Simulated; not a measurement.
## Rock-salt LaSe

Level of theory: PBE (PAW).

Run with plane-wave cutoff 500 eV, scalar-relativistic PAW data made under PBE.

Cell: relaxed at this level.

```
Quantity                             Result
--------------------------------  ---------
surface energy of the (100) face  0.49 J/m²
```

The slab of 8 atoms is relaxed and unreconstructed.

Spin–orbit coupling is not included.

The computed numbers hold no vibrational or temperature effects.
